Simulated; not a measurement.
The parent structure is BAs in the zinc blende structure (space group F-43m, No. 216).

```
CELL_PARAMETERS angstrom
      0.00000     2.40467     2.40467
      2.40467     0.00000     2.40467
      2.40467     2.40467     0.00000
ATOMIC_POSITIONS crystal
  As 0.75000 0.75000 0.75000
  B  0.00000 0.00000 0.00000
```

Cartesian axes are those of the cell as printed.

Calculations: PBE, PAW, 420 eV (no spin-orbit coupling).

Free-standing slabs (2 atom(s) a layer) normal to [110] with 15 Å of vacuum; in-plane cell held at bulk.

One change was made to it. Results:

The band gap changes from 1.21 eV to zero; the shortest interatomic distance decreases by 0.2021 Å to 1.880 Å.

Problem. Name the change that was made.
A. 3 layers
B. 4 layers
C. 5 layers
D. 1 layer

Solution. D, 1 layer. For comparison, the shortest interatomic distance in the other runs: 5 layers gives 2.010 Å; 3 layers gives 2.041 Å; 4 layers gives 2.008 Å.

Whether these cells are dynamically stable was not tested. All final runs are without spin polarisation. The zero or small gap of BAs can change with the level of theory.
